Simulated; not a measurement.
## Effect of pressure −1 GPa on HfS2

The reference is HfS2 in the CdI2 type structure (space group P-3m1, No. 164; a = 3.5475 Å, c = 5.5768 Å; layered, stacked along the Cartesian z axis).

One thing is altered: hydrostatic tension (pressure −1 GPa).

Calculations: unnamed code, PBEsol-D3(BJ), PAW, cutoff 420 eV, no spin-orbit coupling. Settings: 11×11×6 k-points, 0.05 eV Fermi–Dirac smearing.

| quantity | base | changed | shift |
|---|---|---|---|
| volume per atom | 20.26 Å³ | 20.79 Å³ | +0.53 Å³ |
| lattice parameter a | 354.7 pm | 356.5 pm | +1.75 pm |
| c/a ratio | 1.572 | 1.589 | +0.017 |
| enthalpy H = E + PV relative to the base's energy | – | -0.13 eV/atom | – |
| band gap | 0.45 eV | 0.60 eV | +0.15 eV |
| gap character | indirect, Γ → L | indirect, Γ → L | – |
| smallest direct gap | 1.50 eV | 1.61 eV | +0.11 eV |
| mean gap deformation potential ΔEg/Δln V | – | +5.8 eV | – |
| width of the top valence band | 2.39 eV | 2.27 eV | -0.12 eV |
| electron mass (principal values) | 0.23, 0.63, 2.5 mₑ (at L) | 0.23, 0.71, 2.5 mₑ (at L) | – |
| valence-band top at Γ (three highest levels, from the VBM) | 0.00, -0.29, -0.29 eV | 0.00, -0.21, -0.21 eV | – |

Spin-orbit coupling, missing from the scalar runs, can matter with Hf. Load acts through the strain it causes; cell and atoms are relaxed under it. Masses are band curvatures over ±0.01 Å⁻¹ around the edge. Whether these cells are dynamically stable was not tested.
